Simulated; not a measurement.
# A computed series for Cu: response to strain

Start from Cu in the fcc (Cu type) structure (space group Fm-3m, No. 225; a = 3.6299 Å; relaxed with 0.1 eV smearing). Axes: x, y, z lie along the cube axes.

Strains are applied to the cell and any free atomic positions relax; under biaxial strain the out-of-plane vector relaxes too.

Level of theory: PBE, without spin-orbit coupling.

Candidates:
(a) biaxial strain −2.50 %, plane normal [111], relaxed out of plane
(b) biaxial strain −0.42 %, plane normal [111], relaxed out of plane
(c) biaxial strain +2.50 %, plane normal [111], relaxed out of plane

Problem. Order them by out-of-plane strain, lowest first.

Solution. (c) biaxial strain +2.50 %, plane normal [111], relaxed out of plane (-1.83 %), (b) biaxial strain −0.42 %, plane normal [111], relaxed out of plane (+0.31 %), (a) biaxial strain −2.50 %, plane normal [111], relaxed out of plane (+1.80 %)

No phonon test of stability was made. All final runs are without spin polarisation.
